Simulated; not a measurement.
**Mo: response to strain**

Consider Mo in the bcc (W type) structure (space group Im-3m, No. 229; relaxed with 0.1 eV smearing).

```
Mo
1.0
   -1.58057     1.58057     1.58057
    1.58057    -1.58057     1.58057
    1.58057     1.58057    -1.58057
Mo
1
Direct
  0.00000   0.00000   0.00000
```

Cartesian axes are those of the cell as printed.

Strains are applied to the cell and any free atomic positions relax; under biaxial strain the out-of-plane vector relaxes too.

Method: PBE/PAW, no SOC.

Notes on the quantities. energy relative to the base: free energy F.

```tsv
biaxial strain, plane normal [001], relaxed out of plane (%)	energy relative to the base (meV/atom)
0	0.0
0.5	1.2
1	?
1.5	10.9
2	19.1
2.5	29.6
3	42.1
```

Question: Fit ΔE = Aε² + Bε³ (ε in %) to the rows shown and predict the withheld row.

Answer: Least squares on the printed values gives A = 4.99 and B = -0.10 meV/atom (largest residual 0.0 meV/atom); this predicts 4.9 meV/atom, and the run gives 4.9 meV/atom, in agreement.

Stability against distortions was not tested. All final runs are without spin polarisation.
